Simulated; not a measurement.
# PBE against PBEsol: CsBr, strain tensor (xx, yy, zz, yz, xz, xy) = (−0.01, +1.70, +0.65, +0.53, +1.31, +1.30) %

Base system: CsBr in the CsCl type structure (space group Pm-3m, No. 221; a = 4.389 Å). Axes: x, y, z lie along the cube axes.

(Cell as relaxed with PBE.)

Levels (PAW): PBE (420 eV, scalar-relativistic without spin-orbit coupling); PBEsol (420 eV, no spin-orbit coupling).

Each level relaxes its own structure.

```
base                      PBE    PBEsol
-------------------  --------  --------
volume per atom      42.27 Å³  38.17 Å³
lattice parameter a   4.389 Å   4.242 Å
band gap              4.26 eV   4.45 eV
```

It is then changed as follows: the symmetric strain tensor [-0.0001 0.0130 0.0130; 0.0130 0.0170 0.0052; 0.0130 0.0052 0.0065]; the atoms relax in the strained cell.

```json
[
 {"quantity": "energy relative to the base (free energy F)", "PBE": "+1.9 meV/atom", "PBEsol": "+2.5 meV/atom"},
 {"quantity": "valley order (the lowest conduction-band minima on the path, energy above the VBM, named in the base's zone)", "PBE": "Γ 4.14 eV; M along [011] 5.14 eV; M along [110] 5.16 eV; M along [101] 5.19 eV", "PBEsol": "Γ 4.33 eV; M along [011] 5.10 eV; M along [110] 5.11 eV; M along [101] 5.13 eV"},
 {"quantity": "pressure (mean of the normal stresses, compression positive)", "PBE": "-0.24 GPa", "PBEsol": "-0.31 GPa"}
]
```

PBE's energy relative to the base lies 0.6 meV/atom below PBEsol's; both order the valleys alike; PBE's pressure lies 0.07 GPa above PBEsol's. Neither level is exact; PBEsol is the comparison here, not a measurement.

Stability against distortions was not tested.
